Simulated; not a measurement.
# C_Ga in beta Ga2O3

Method: PBE, PAW (plane waves to 420 eV). A 1×3×2 supercell of 120 sites was used; the energies come from a 2×2×2 shifted sampling of its zone. Site at the start: the Ga(1,4-fold) site. Charged cells carry a point-charge image correction with potential alignment at far atoms. Dielectric constants: PBE linear response of the host. Host gap at this level: 2.01 eV. A cell of this size leaves errors of a few tenths of an eV. The semilocal functional narrows the gap, so deep levels can fall outside it. Spin–orbit coupling is left out. Each state is the lowest found from its start.

Formation energies E_f are given with the Fermi level at the valence-band maximum. Chemical conditions: O-rich (Δμ(Ga) = -4.56 eV, Δμ(C) = -4.05 eV, bounded by CO2 (Pa-3); only phases computed here count, gases as isolated molecules at 0 K). Reference phases: C: graphite, Ga: alpha gallium.

```
charge         moment (μB)  point group  largest move off a lattice site (Å)  image correction with alignment (eV)  E_f, O-rich (eV)
------  ------------------  -----------  -----------------------------------  ------------------------------------  ----------------
+1      not spin-polarised           Cs                                 0.53                                  0.01              1.95
0*                quenched           Cs                                 0.53                                     –                 –
−1*     not spin-polarised           Cs                                 0.53                                     –                 –
```

* At this level the carrier isn't localised at the defect: at charge 0 electrons occupy the conduction band; at charge −1 electrons occupy the conduction band. Such a state is shallow or no state of the defect, and this cell gives it no level.

Point groups are those of the whole cell at tolerances of 0.03 and 0.1 Å ("near" where only the looser one holds); none is given for unsettled states.

Starting moments that weren't kept: charge 0 began with 1 μB and ended with 0.0.

Flagged in the runs: a doubtful potential alignment, a host whose relaxation on this sampling wasn't shown to rest, a strain field that reaches the edge of the cell.
